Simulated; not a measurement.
Total g(r) from a molecular-dynamics run [in the run: Γ point only, which a denser mesh shifts by -0.1 GPa in pressure and 0.02 eV/Å in forces]. Computed with PBE (plane waves, PAW).

```
r (Å) | g(r)
     1.02 |  0.00
     1.14 |  0.00
     1.26 |  0.00
     1.38 |  0.00
     1.50 |  0.00
     1.62 |  0.02
     1.74 | ################### 1.23
     1.86 | ############# 0.86
     1.98 | ############################## 1.94
     2.10 | ############## 0.91
     2.22 | #### 0.26
     2.34 | ######## 0.49
     2.46 | ############# 0.87
     2.58 | ################# 1.12
     2.70 | ######################### 1.59
     2.82 | ######################### 1.62
     2.94 | ####################### 1.50
     3.06 | #################### 1.27
     3.18 | ############# 0.83
     3.30 | ########## 0.66
     3.42 | ############ 0.80
     3.54 | ############# 0.84
     3.66 | ############### 1.00
     3.78 | ##################### 1.33
     3.90 | ################### 1.25
     4.02 | ########### 0.73
     4.14 | ######## 0.55
     4.26 | ############ 0.77
     4.38 | ############## 0.93
     4.50 | ################ 1.03
     4.62 | ################### 1.23
     4.74 | ###################### 1.42
```

**Question.** Which system gave this curve?
A. GaP (zinc blende), crystal, 1397 K (so hot that an open crystal may lose its volatile element)
B. C (diamond structure; diamond), crystal, 297 K, 3.8 GPa
C. PbTiO3 (tetragonal perovskite), crystal, 553 K
D. Pd (fcc), crystal, 296 K, 3.9 GPa

**Answer.** C, PbTiO3 (tetragonal perovskite), crystal, 553 K
